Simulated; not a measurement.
Worked example: self-consistent single point of In3Ge (P6_3/mmc, 8 atoms in the cell) in the unnamed code

Method of the run: PBEsol, PAW files made with PBE (plane waves; the unnamed code).

Input:

Unnamed-code input:
```yaml
# In3Ge
crystal:
  lattice:
    - [6.565416, 0.000000, 0.000000]
    - [-3.282708, 5.685818, 0.000000]
    - [0.000000, 0.000000, 5.215784]
  atoms:
    - { symbol: In, position_ang: [1.687673, 0.974379, 3.911838] }
    - { symbol: In, position_ang: [1.595035, 4.711439, 1.303946] }
    - { symbol: In, position_ang: [0.000000, 1.948757, 1.303946] }
    - { symbol: In, position_ang: [3.282708, 3.737061, 3.911838] }
    - { symbol: In, position_ang: [4.877743, 0.974379, 3.911838] }
    - { symbol: In, position_ang: [-1.595035, 4.711439, 1.303946] }
    - { symbol: Ge, position_ang: [3.282711, 1.895271, 1.303946] }
    - { symbol: Ge, position_ang: [-0.000003, 3.790547, 3.911838] }
basis:
  ecutwfc: 420.0 eV
kpoints:
  mp_grid:
    grid: [3, 3, 4]
hamiltonian:
  xc: pbesol
  pseudopotentials:
    paw: { folder: ./paw }
    kind: paw
scf:
  occupations:
    method: gaussian
    width: 0.2 eV
output:
  forces: true
  eigenvalues: true
  stress: true
```

Output, abridged:

```
WARN the atoms were moved onto the symmetric positions of the space group found under crystal.symmetry.tolerance 1.0e-5 (fractional …
WARN dft: RAYON_NUM_THREADS=1 ignored (pool sized by the plan → 1); use --threads N
Pseudopotentials: kind: paw
Pseudopotential: In, paw, valence charge 13
Pseudopotential: Ge, paw, valence charge 14
Crystal: 8 atoms, lattice volume = 194.704 Å³
Basis set: ecut = 420 eV, 3761 PW (Γ), exchange–correlation on 90×90×72 points (8 copies of the dense FFT grid, shifted against one another)
Bands: 64, of which v1, the nominal top of the filled ones, is band 53 counted from 1 (52 counted from 0)
Symmetry: 24 space group operations
Space group: P63/mmc (ITA 194), of the structure as read, at distance tolerance 5.8e-5 Å
k-points: 9 of 36
PAW frozen core: In, regenerated for the run's functional, and the local potential with it
PAW frozen core: Ge, regenerated for the run's functional, and the local potential with it
Initial density: superposition of atomic densities (chi_scale 0.1, normalization cell, long waves kept (reshape's long-wave potential 0.02 eV rms))
Initial wavefunctions: pseudopotential atomic-orbital guess
Eigensolver: davidson
Functional: x = pbesol(κ = 0.804, μ = 0.12345679012345678), c = pbesol(β = 0.046)
SCF iter   1: F=—  HF=-41659.155427 eV  |F-HF|=—  |Δ(HF+E_count)|=         —  Δρ=1.70e-2  dr2=8.21e-1  ethr=3.10e-3  ⟨swp⟩=6.1  Hψ=2217  notcnv=0
all-band conjugate gradients solve this SCF's bands
preconditioner: auto → Kerker (q_TF=auto, 2.465 Å⁻¹)
SCF iter   2: F=—  HF=-41658.917078 eV  |F-HF|=—  |Δ(HF+E_count)|=   2.38e-1  Δρ=1.01e-2  dr2=2.63e-1  ethr=7.75e-4  ⟨swp⟩=2.0  Hψ=949  notcnv=0  defer=2
SCF iter   3: F=—  HF=-41658.844913 eV  |F-HF|=—  |Δ(HF+E_count)|=   7.22e-2  Δρ=3.66e-3  dr2=3.13e-2  ethr=2.48e-4  ⟨swp⟩=2.1  Hψ=1016  notcnv=0  defer=2
SCF iter   4: F=—  HF=-41658.833064 eV  |F-HF|=—  |Δ(HF+E_count)|=   1.18e-2  Δρ=1.16e-3  dr2=2.90e-3  ethr=2.96e-5  ⟨swp⟩=2.0  Hψ=1029  notcnv=0  defer=2
SCF iter   5: F=—  HF=-41658.833018 eV  |F-HF|=—  |Δ(HF+E_count)|=   4.63e-5  Δρ=4.09e-4  dr2=3.90e-4  ethr=2.73e-6  ⟨swp⟩=2.0  Hψ=970  notcnv=0  defer=2
SCF iter   6: F=—  HF=-41658.832915 eV  |F-HF|=—  |Δ(HF+E_count)|=   1.03e-4  Δρ=6.45e-5  dr2=1.18e-5  ethr=3.68e-7  ⟨swp⟩=2.1  Hψ=1029  notcnv=0  defer=2
SCF iter   7: F=—  HF=-41658.832924 eV  |F-HF|=—  |Δ(HF+E_count)|=   8.52e-6  Δρ=1.86e-5  dr2=1.51e-6  ethr=1.12e-8  ⟨swp⟩=2.0  Hψ=1056  notcnv=0  defer=23
SCF iter   8: F=—  HF=-41658.832924 eV  |F-HF|=—  |Δ(HF+E_count)|=   1.86e-7  Δρ=5.12e-6  dr2=1.50e-7  ethr=1.43e-9  ⟨swp⟩=2.0  Hψ=1026  notcnv=0  defer=23
SCF iter   9: F=-41658.832924 eV  HF=-41658.832924 eV  |F-HF|=1.99e-9  |Δ(HF+E_count)|=   3.78e-8  Δρ=1.02e-6  dr2=3.86e-9  ethr=9.43e-11  ⟨swp⟩=9.4  Hψ=2159  notcnv=0
SCF 1 converged in 9 iterations: F = -41658.832924 eV  dr2 = 3.86e-9
SCF converged after 9 iterations
Free energy (F): -41658.832924 eV
Harris-Foulkes:  -41658.832924 eV  (|F-HF|=1.99e-9)
Internal energy: -41658.685884 eV  (E = F + TS)
E sigma→0 (E₀):  -41658.759404 eV
Entropy (-TS):   -0.147039 eV (-18.380 meV/atom)
Fermi energy:    10.386994 eV
--- Per-component energies (eV) ---
  E_band       = -378.736583
  E_kinetic    = 1484.549703
  E_local      = -10077.786024  (includes V_loc(G=0)·N_el)
  E_nonlocal   = 2398.015147
  E_hartree    = 4345.807022
  E_xc         = -998.343452
  E_vxc        = -674.134790  (∫ρ·V_xc dr)
  E_paw        = -28745.081337  (= ΣΔE_a)
  E_vpaw       = -2200.994311  (= ΣTr[D̂ρ^β])
  E_aug_tail   = 0.000838  (compensation charges beyond the density's cutoff)
  E_ewald      = -10069.099078
  E_core_change = 3.251297  (= ΣΔE_core)
  E_smearing   = -0.147039  (= −TS)
  E_closure    = 0.000000  (closes the sum)
  Σ components = -41658.832924   (vs F -41658.832924, Δ=0.00e0)
--- Forces (eV/Å), atoms counted from 1 ---
  atom   1  In     0.01649623     0.00952410    -0.00000000
  atom   2  In    -0.01649623    -0.00952410     0.00000000
  atom   3  In     0.00000000     0.01904820     0.00000000
  atom   4  In     0.00000000    -0.01904820    -0.00000000
  atom   5  In    -0.01649623     0.00952410    -0.00000000
  atom   6  In     0.01649623    -0.00952410     0.00000000
  atom   7  Ge     0.00000000    -0.00000000    -0.00000000
  atom   8  Ge     0.00000000     0.00000000     0.00000000
  max |Σ_I F_I| component: 1.01e-17 eV/Å
--- Stress (GPa, compression-positive) ---
       -3.888106      -0.000000       0.000000
       -0.000000      -3.888106      -0.000000
        0.000000      -0.000000       4.749548
  P = ⅓ Tr σ = -1.0089 GPa (-10.089 kbar)
  The stress holds the Pulay correction. Without it, at fixed plane waves, as pw.x and ABINIT print it: P = -1.0307 GPa
--- Band table (eV; the first three rows and the last of 9) ---
  k-point 0: bands = ["-14.3437", "-14.3437", "-14.3435", "-14.3435", "-14.3155", "-14.3155", "-14.3144", "-14.3144", "-14.3061", "-14.3055", "-4.4580", "-4.4149", "-4.4149", "-4.4050", "-4.3436", "-4.3252", "-4.2943", "-4.2943", "-4.2815", [...]
  k-point 1: bands = ["-14.3437", "-14.3437", "-14.3435", "-14.3435", "-14.3153", "-14.3153", "-14.3146", "-14.3146", "-14.3058", "-14.3055", "-4.4403", "-4.4293", "-4.3964", "-4.3964", "-4.3571", "-4.3175", "-4.3175", "-4.2871", "-4.2871", [...]
  k-point 2: bands = ["-14.3436", "-14.3436", "-14.3436", "-14.3436", "-14.3150", "-14.3150", "-14.3150", "-14.3150", "-14.3055", "-14.3055", "-4.4061", "-4.4061", "-4.3674", "-4.3674", "-4.3567", "-4.3567", "-4.3567", "-4.3567", "-4.2742", [...]
  k-point 8: bands = ["-14.3434", "-14.3434", "-14.3434", "-14.3434", "-14.3150", "-14.3150", "-14.3150", "-14.3150", "-14.3054", "-14.3054", "-4.3577", "-4.3577", "-4.3269", "-4.3269", "-4.2658", "-4.2658", "-4.2585", "-4.2585", "-4.2200", [...]
```

The run converged in 9 iterations. That is convergence of the SCF cycle only: the 3×3×4 k-mesh is coarse for a metal, and no denser one was compared, so the stress, and above all its difference between the plane and the c axis, should not be taken as converged.

The starting cell comes from a database of computed structures (which also holds hypothetical and non-ambient phases and stackings), without a prior relaxation at this level. Its lattice was rescaled by a random factor within 2.5 % of one. The unnamed code's pressure includes its estimate of the finite-basis (Pulay) stress.
